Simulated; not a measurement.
Surface dipole of Cl on the unreconstructed (0001) surface of hcp Co, ferromagnetic against coverage, at the site 'hollow Co-Co-Co over Co at depth 2.0 Å', the lowest in the largest cell among the sites where it stayed whole and in place in three cells or more (slabs this thin don't tell apart sites within some 0.05 eV). Each cell holds one Cl; the change of the work function counts from the clean slab in the same cell, the adsorption energy from ½ Cl2(g) (no zero-point or thermal terms).

Method: PBE (plane waves to 420 eV, PAW).

Slabs of 4 planes (6.0 Å), the lower half held, dipole-corrected, Fermi-Dirac smearing 0.1 eV, no spin-orbit coupling.

| area an adsorbate A (Å²) | k-mesh | Δφ (eV) | E_ads (eV) | height (Å) | moment of the cell (μB) |
|---|---|---|---|---|---|
| 48.4 | 5x5 | -0.03 | -2.15 | 1.87 | 60.98 |
| 21.5 | 7x7 | -0.03 | -2.15 | 1.85 | 26.86 |
| 5.4 | 14x14 | -0.65 | 0.91 | 2.06 | 6.80 |

Work out the dipole that each adsorbate adds along the outward normal, from the Helmholtz relation, and say how it changes with coverage.

A sheet of dipoles p at n = 1/A per area shifts the vacuum level, Δφ = −e n p/ε₀, so p = −ε₀ A Δφ/e with ε₀ = 0.005526 e/(V·Å) and 1 e·Å = 4.803 D. A = 48.4 Å²: p = 0.008 e·Å = 0.04 D. A = 21.5 Å²: p = 0.004 e·Å = 0.02 D. A = 5.4 Å²: p = 0.019 e·Å = 0.09 D. At the lowest coverage it is too small to have a sign that means much; in the densest layer it is 0.09 D.

Topping's model of dipoles that weaken each other is not fitted: it wants three cells n × n with a clear dipole that keeps its sign and shrinks with coverage.

Binding. From the thinnest to the densest layer E_ads moves by 3.05 eV: the two thinner layers bind alike, while the densest, with one Cl on each surface Co and neighbouring Cl only 2.49 Å apart, has a positive E_ads: it is not stable against Cl2 gas and serves only as a hypothetical limit. The slabs are thin and the meshes differ from cell to cell, which leaves some hundredths of an eV open.
